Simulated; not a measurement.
## Cubic perovskite CsCdF3

All values below come from PBE (plane waves, PAW).

Settings: plane-wave cutoff 500 eV, scalar-relativistic PAW data made under PBE.

Cell (relaxed at this level):

```
CELL_PARAMETERS angstrom
      4.55410     0.00000     0.00000
      0.00000     4.55410     0.00000
      0.00000     0.00000     4.55410
ATOMIC_POSITIONS crystal
  Cs 0.00000 0.00000 0.00000
  Cd 0.50000 0.50000 0.50000
  F  0.50000 0.00000 0.50000
  F  0.00000 0.50000 0.50000
  F  0.50000 0.50000 0.00000
```

- equilibrium volume per atom = 18.89 Å³/atom
- lattice constant a = 4.554 Å

Note: the relaxation could not lower the start's symmetry, so the cell can be a saddle point above a distorted one.

Spin–orbit coupling is not included.

Static lattice: no zero-point or thermal effects.

Cost on a shared machine: about 80 core-seconds (a rough figure).

The program is a first-principles code.
